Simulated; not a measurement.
```
CdSe
1.0
    4.33868     0.00000     0.00000
   -2.16934     3.75741     0.00000
    0.00000     0.00000     6.96683
Cd Se
2 2
Cartesian
  0.00000   2.50494  -0.01485
  2.16934   1.25247   3.46856
  0.00000   2.50494   2.62741
  2.16934   1.25247   6.11082
```

Level of theory: PBE with spin-orbit coupling, rigid bands (plane waves, PAW). Condition of this run: biaxial stress in the c plane of -0.7 GPa (compression positive) (the target of the relaxation). How the cell was made: cell and atoms relaxed with PBEsol, then loaded as said.

**Question.** What conductivity effective mass do dilute electrons have at 300 K?

**Answer.** 0.076 (x), 0.076 (y), 0.070 (z) mₑ.

**Question.** Predict the hole conductivity mass (n e² τ/σ) at 300 K, by direction if it differs.

**Answer.** 1.09 (x), 1.09 (y), 0.84 (z) mₑ.

**Question.** And the band gap?

**Answer.** 0.54 eV at this level; semilocal functionals usually fall short of the measured gap.

Rigid bands, one relaxation time for all states, no polarons. Geometry: cell and atoms relaxed with PBEsol.
